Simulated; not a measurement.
```xyz
20
Lattice="3.2169 0.0000 0.0000 -1.6085 2.7859 0.0000 0.0000 0.0000 26.2441" Properties=species:S:1:pos:R:3 pbc="T T T"
Ga     0.0000     0.0000     0.0000
N      0.0000     0.0000     1.9708
Ga     0.0000     3.7146     2.6212
N      0.0000     3.7146     4.5937
Ga     0.0000     1.8573     5.2468
N      0.0000     1.8573     7.2194
Ga     0.0000     0.0000     7.8723
N      0.0000     0.0000     9.8445
Ga     0.0000     3.7146    10.4992
N      0.0000     3.7146    12.4697
Ga     0.0000     0.0000    13.1219
N      0.0000     0.0000    15.0923
Ga     0.0000     3.7146    15.7447
N      0.0000     3.7146    17.7156
Ga     0.0000     0.0000    18.3661
N      0.0000     0.0000    20.3387
Ga     0.0000     1.8573    20.9918
N      0.0000     1.8573    22.9644
Ga     0.0000     3.7146    23.6173
N      0.0000     3.7146    25.5894
```

Computed with PBE (plane waves to 420 eV, PAW). Scalar-relativistic, without spin–orbit coupling; PBE gaps are too small against experiment. Its k-point mesh 9×9×2, Fermi–Dirac width 0.01 eV.

Question: Which polytype is this, and how does it compare with the cubic form?

Answer: GaN 10H (hccchhhccc), stacking ACBACACABC, hexagonality 40 %, space group P3m1 (a stacking that need not occur in nature); -2.2 meV/atom against 3C, layer spacing over a = 0.8158 (ideal 0.8165).
